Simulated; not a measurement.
The structure below was relaxed with r2SCAN+rVV10, scalar-relativistic without spin-orbit coupling.

Space group R-3m, hexagonal axes (No. 166); a = b = 2.684 Å, c = 5.572 Å, α = β = 90.00°, γ = 120.00°

| atom | site | symmetry | x | y | z |
|---|---|---|---|---|---|
| Cr | 3b | -3m | 0.0000 | 0.0000 | 0.5000 |

Question: Write out a cell with all atoms.

Answer: 
```cif
data_Cr3
_chemical_formula_sum 'Cr3'
_space_group_name_H-M_alt 'P 1'
_space_group_IT_number 1
_cell_length_a 2.68408
_cell_length_b 2.68408
_cell_length_c 5.57164
_cell_angle_alpha 90.000
_cell_angle_beta 90.000
_cell_angle_gamma 120.000
loop_
_space_group_symop_operation_xyz
  'x, y, z'
loop_
_atom_site_label
_atom_site_type_symbol
_atom_site_fract_x
_atom_site_fract_y
_atom_site_fract_z
_atom_site_occupancy
Cr1 Cr 0.33333 0.66667 0.16667 1
Cr2 Cr 0.00000 0.00000 0.50000 1
Cr3 Cr 0.66667 0.33333 0.83333 1
```
This is the conventional cell.

Stability against distortions was not tested. Seeded moments were not kept for Sb → Cr. The final runs are not spin-polarised. The cell was made from Sb by this change: Sb → Cr; the result is a hypothetical phase, not in the database extracts checked. Cr changed shape or symmetry markedly on relaxing and may have left the parent's structure type.
